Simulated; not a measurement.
# Ta2N: response to strain

Base system: Ta2N in the anti-CdI2 type structure (space group P-3m1, No. 164; relaxed with 0.1 eV smearing).

```
CELL_PARAMETERS angstrom
      3.07382     0.00000     0.00000
     -1.53691     2.66201     0.00000
      0.00000     0.00000     4.85523
ATOMIC_POSITIONS crystal
  N  0.00000 0.00000 0.00000
  Ta 0.33333 0.66667 0.25628
  Ta 0.66667 0.33333 0.74372
```

Strains are applied to the cell and any free atomic positions relax.

The values are results of DFT with PBE-D3(BJ), PAW potentials and a 420 eV plane-wave cutoff, spin-orbit coupling left out, not measurements.

Notes on the quantities. pressure: mean of the normal stresses, compression positive.

```json
[
 {"isotropic strain (%)": "-5.87", "pressure (GPa)": "77.2"},
 {"isotropic strain (%)": "-0.96", "pressure (GPa)": "8.9"},
 {"isotropic strain (%)": "0", "pressure (GPa)": "0.0"},
 {"isotropic strain (%)": "1.81", "pressure (GPa)": "?"},
 {"isotropic strain (%)": "5.91", "pressure (GPa)": "-33.0"}
]
```

**Question.** Fit P = P₀ − Bδ + Cδ² with δ = (1 + ε)³ − 1 to the rows shown and predict the withheld row.

**Answer.** Least squares on the printed values gives P₀ = -0.6 GPa, B = 329 GPa (at held cell shape), C = 836 GPa (largest residual 0.6 GPa); this predicts -16.2 GPa, and the run gives -13.7 GPa, 2.5 higher.

Whether these cells are dynamically stable was not tested. All final runs are without spin polarisation. An odd electron count without spin: Ta2N.
